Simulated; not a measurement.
**Quick settings and what they miss: GaN (P6_3mc, 12 atoms in the cell)**

Self-consistent single point.

```
CELL_PARAMETERS angstrom
      3.23827     0.00000     0.00000
     -1.61913     2.80442     0.00000
      0.00000     0.00000    15.89006
ATOMIC_POSITIONS crystal
  Ga 0.00000 0.00000 0.00000
  Ga 0.00000 0.00000 0.50000
  Ga 0.66667 0.33333 0.83325
  Ga 0.33333 0.66667 0.33325
  Ga 0.66667 0.33333 0.16650
  Ga 0.33333 0.66667 0.66650
  N  0.00000 0.00000 0.87460
  N  0.00000 0.00000 0.37460
  N  0.66667 0.33333 0.70785
  N  0.33333 0.66667 0.20785
  N  0.66667 0.33333 0.04150
  N  0.33333 0.66667 0.54150
```

Level of theory: PBE, PAW files (plane waves).

Base settings: basis.ecutwfc = 420 eV; kpoints.mp_grid.grid = 12 12 2; hamiltonian.xc = pbe; hamiltonian.pseudopotentials = {kind: paw} (the program's default PAW files); scf.occupations.method = cold; scf.occupations.width = 0.1 eV.

Tight run (finer mesh or higher cutoff; not a proven limit): basis.ecutwfc: 420 eV → 590 eV; kpoints.mp_grid.grid: 12 12 2 → 17 17 3; scf.convergence.dr2_threshold: default (1e-07 eV) → 1e-09 eV. It gave top of the valence band (on the code's own zero) 8.91 eV; gap on the k-point mesh 1.45 eV; pressure -3.62 GPa; largest force (vector length) 0.082 eV/Å.

Quick runs, as changes from the base:
- A: the base itself
- B: basis.ecutwfc: 420 eV → 250 eV; kpoints.mp_grid.grid: 12 12 2 → 3 3 3; scf.convergence.dr2_threshold: default (1e-07 eV) → 0.001 eV
- C: basis.ecutwfc: 420 eV → 210 eV; kpoints.mp_grid.grid: 12 12 2 → 4 4 4; hamiltonian.xc: pbe → lda [LDA (PW92)]
- D: basis.ecutwfc: 420 eV → 250 eV; kpoints.mp_grid.grid: 12 12 2 → 1 1 1; width narrowed by the program to 0.0478 eV
- E: basis.ecutwfc: 420 eV → 250 eV; kpoints.mp_grid.grid: 12 12 2 → 6 6 6; scf.occupations.width: 0.1 eV → 0.272 eV; width narrowed by the program to 0.1690 eV
- F: basis.ecutwfc: 420 eV → 210 eV; kpoints.mp_grid.grid: 12 12 2 → 8 8 8; hamiltonian.xc: pbe → lda [LDA (PW92)]

Dashes: energy of C, F, another energy zero.

Gaps are read on each run's own mesh, which may miss the band edges.

† marks runs with another functional, U, potentials or spin treatment: their distance from the tight run is not a convergence error alone.

The count of work is k-points × plane waves × bands × iterations; it is no time. 

Pressures in the table are the program's without its Pulay estimate, at a fixed set of plane waves; the tight run's value above holds the estimate.

The starting cell was generated: these elements placed on a structure prototype, without a prior relaxation; it need not be a known phase or ordering of this composition. Its lattice was rescaled by a random factor within 2.5 % of one. In the base run, with a pressure of about -4 GPa the cell is away from its equilibrium volume at this level.

| run | energy less tight (meV/atom) | pressure less tight (GPa) | largest miss in a force vector (eV/Å) | gap on the mesh less tight (eV) | count of work / tight |
|---|---|---|---|---|---|
| A | 2.2 | -0.25 | 0.000 | -0.001 | 0.29 |
| B | 897.0 | -64.64 | 0.022 | -0.332 | 0.014 |
| C† | – | -207.70 | 0.059 | -0.332 | 0.026 |
| D | 4747.8 | -50.98 | 1.477 | -1.039 | 0.0058 |
| E | 830.5 | -65.29 | 0.023 | -0.297 | 0.11 |
| F† | – | -209.94 | 0.050 | -0.319 | 0.11 |

Among the runs at the tight run's level, the energy misses run from 2.2 to 4747.8 meV/atom.

Keys are those of the program.
